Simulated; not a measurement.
W, response to strain

Start from W in the bcc (W type) structure (space group Im-3m, No. 229; a = 3.169 Å; relaxed with 0.1 eV smearing). Axes: x, y, z lie along the cube axes.

Strains are applied to the cell and any free atomic positions relax; under biaxial strain the out-of-plane vector relaxes too.

All numbers come from r2SCAN (plane waves to 500 eV, PAW, without spin-orbit coupling).

Candidates:
(a) biaxial strain −0.42 %, plane normal [111], relaxed out of plane
(b) biaxial strain −1.25 %, plane normal [111], relaxed out of plane
(c) biaxial strain −0.83 %, plane normal [111], relaxed out of plane

Notes on the quantities. in-plane stress: mean in-plane stress (compression positive).

Order them by in-plane stress, highest first.

(b) biaxial strain −1.25 %, plane normal [111], relaxed out of plane (+7.1 GPa), (c) biaxial strain −0.83 %, plane normal [111], relaxed out of plane (+4.7 GPa), (a) biaxial strain −0.42 %, plane normal [111], relaxed out of plane (+2.3 GPa)

Stability against distortions was not tested. The final runs are not spin-polarised.

The program is an electronic-structure code.
